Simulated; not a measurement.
**Rock-salt BP (model structure)**

These are rVV10 (plane waves, PAW) values and carry that method's errors.

Settings: plane-wave cutoff 500 eV, 16×16×16 k mesh, Fermi–Dirac smearing 0.05 eV, scalar-relativistic PAW data made under PBE.

Cell (relaxed at this level):

BP has the cubic space group Fm-3m (No. 225), the rock salt structure, Pearson symbol cF8. Lattice parameters: a = b = c = 4.3533 Å, α = β = γ = 90.00°. B on 4a is surrounded by 6 P at 2.177 Å (octahedral). P on 4b is surrounded by 6 B at 2.177 Å (octahedral). (Neighbours: up to the widest gap in distance over summed covalent radii, below 1.35, at either atom.)
(The calculation used a cell of 2 atoms; values per cell refer to that cell.)

For rock-salt BP (model structure), the band gap comes out as none.

Note: the cell keeps the symmetry of its start, so it can be a saddle point.

A model structure was made by putting elements into a prototype or built by hand; it is no filed structure, need not be a known phase, and can be a saddle point held by its symmetry.
